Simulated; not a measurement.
Start of a relaxation of (Ge)7/(CuCl)7 zinc blende (110) superlattice on Ge (the substrate's cell is 0.3 % off cubic on its mesh, so the two in-plane strains differ):

```
CELL_PARAMETERS angstrom
      4.07765     0.00000     0.00000
      0.00000     5.75065     0.00000
      0.00000     0.00000    27.15351
ATOMIC_POSITIONS crystal
  Ge 0.00000 0.00000 0.00000
  Ge 0.50000 0.25000 0.00000
  Ge 0.50000 0.50000 0.07508
  Ge 0.00000 0.75000 0.07508
  Ge 0.00000 0.00000 0.15017
  Ge 0.50000 0.25000 0.15017
  Ge 0.50000 0.50000 0.22526
  Ge 0.00000 0.75000 0.22526
  Ge 0.00000 0.00000 0.30034
  Ge 0.50000 0.25000 0.30034
  Ge 0.50000 0.50000 0.37543
  Ge 0.00000 0.75000 0.37543
  Ge 0.00000 0.00000 0.45051
  Ge 0.50000 0.25000 0.45051
  Cu 0.50000 0.50000 0.52194
  Cl 0.00000 0.75000 0.52194
  Cu 0.00000 0.00000 0.58971
  Cl 0.50000 0.25000 0.58971
  Cu 0.50000 0.50000 0.65748
  Cl 0.00000 0.75000 0.65748
  Cu 0.00000 0.00000 0.72526
  Cl 0.50000 0.25000 0.72526
  Cu 0.50000 0.50000 0.79303
  Cl 0.00000 0.75000 0.79303
  Cu 0.00000 0.00000 0.86080
  Cl 0.50000 0.25000 0.86080
  Cu 0.50000 0.50000 0.92857
  Cl 0.00000 0.75000 0.92857
```

The numbers are results of PBE (plane waves to 420 eV, PAW), not measurements. Scalar-relativistic, without spin–orbit coupling. Its k-point mesh 8×6×1, Fermi–Dirac width 0.01 eV.

Held fixed: cell quantities a, b, angles; free forces relaxed under 0.02 eV/Å.

**Question.** What does it relax into, and how much energy is released?

**Answer.** The energy falls by 0.776 eV, and the end has space group Pmm2, which the start had and the run cannot lower.

```
CELL_PARAMETERS angstrom
      4.07765     0.00000     0.00000
      0.00000     5.75065     0.00000
      0.00000     0.00000    27.28690
ATOMIC_POSITIONS crystal
  Ge 0.00000 0.00290 0.00848
  Ge 0.50000 0.24514 0.99417
  Ge 0.50000 0.45319 0.07495
  Ge 0.00000 0.70508 0.07535
  Ge 0.00000 0.95984 0.15026
  Ge 0.50000 0.21063 0.15041
  Ge 0.50000 0.45813 0.22526
  Ge 0.00000 0.70880 0.22526
  Ge 0.00000 0.95984 0.30025
  Ge 0.50000 0.21063 0.30010
  Ge 0.50000 0.45319 0.37556
  Ge 0.00000 0.70508 0.37516
  Ge 0.00000 0.00290 0.44203
  Ge 0.50000 0.24514 0.45634
  Cu 0.50000 0.50510 0.52112
  Cl 0.00000 0.77313 0.52547
  Cu 0.00000 0.05020 0.59030
  Cl 0.50000 0.27064 0.59534
  Cu 0.50000 0.55833 0.66075
  Cl 0.00000 0.77171 0.65871
  Cu 0.00000 0.05362 0.72526
  Cl 0.50000 0.26767 0.72526
  Cu 0.50000 0.55833 0.78976
  Cl 0.00000 0.77171 0.79180
  Cu 0.00000 0.05020 0.86021
  Cl 0.50000 0.27064 0.85517
  Cu 0.50000 0.50510 0.92939
  Cl 0.00000 0.77313 0.92504
```
